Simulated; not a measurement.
Zn(O,S): Zn8O5S3

A 32-atom cell of Zn(O,S) started in the wurtzite structure, site fractions O 0.625, S 0.375, short-range order -0.07 among the nearest mixed sites (0 is random, a negative value favours unlike neighbours), space group Cm at the end.

The mixing enthalpy is taken against the end members in the wurtzite type (which need not be the stable form of ZnS), relaxed in the same cell and mesh.

Computed with PBE (plane waves to 420 eV, PAW). No spin–orbit coupling; PBE gaps are too small against experiment. Its k-point mesh 4×4×2, Fermi–Dirac width 0.01 eV.

* **volume per atom**: 14.94 Å³
* **O–Zn bonds**: 2.054 Å on average, from 1.966 to 2.131 (40)
* **S–Zn bonds**: 2.292 Å on average, from 2.256 to 2.342 (24)
* **mixing enthalpy per site of the mixed sublattice**: 196 meV
* **departure of the mean lattice parameter from Vegard's line**: under 0.15 %, inside the noise of the relaxations
* **PBE gap over the mesh and listed points off it**: 0.26 eV
* **gap bowing from this cell (PBE)**: 4.2 eV

```xyz
32
Lattice="6.9835 -0.0078 0.0120 -3.4985 6.0596 0.0000 0.0193 0.0111 11.3043" Properties=species:S:1:pos:R:3 pbc="T T T"
Zn     0.1402     2.1008     0.0273
Zn     0.1817     2.1248     5.5466
Zn    -1.6220     5.1232     0.1859
Zn    -1.6906     5.0836     5.7261
Zn     3.3243     1.9737    -0.0945
Zn     3.3059     2.0562     5.6797
Zn     1.6222     4.9219    -0.0945
Zn     1.6844     4.8647     5.6797
Zn     1.6140     0.9177     2.9445
Zn     1.9015     0.8962     8.5905
Zn    -0.1475     3.9687     2.9445
Zn    -0.0224     4.2285     8.5905
Zn     5.4267     1.1132     2.6786
Zn     5.0888     0.9181     8.1503
Zn     3.6637     4.1351     3.1448
Zn     3.4948     4.0376     8.1348
O      0.0778     2.0648     2.1160
S      0.0960     2.0753     7.8192
O     -1.7387     5.0558     2.2644
O     -1.6724     5.0941     7.7431
S      3.4409     2.0629     2.1846
O      3.4270     1.9926     7.6946
S      1.7577     4.9782     2.1846
O      1.6899     5.0014     7.6946
O      1.7288     0.9650     4.9629
O      1.7543     0.9613    10.6575
O     -0.0492     4.0445     4.9629
O     -0.0396     4.0685    10.6575
S      5.2424     1.0068     4.9920
S      5.2578     1.0157    10.4841
O      3.5152     4.0494     5.1699
S      3.5956     4.0958    10.4240
```
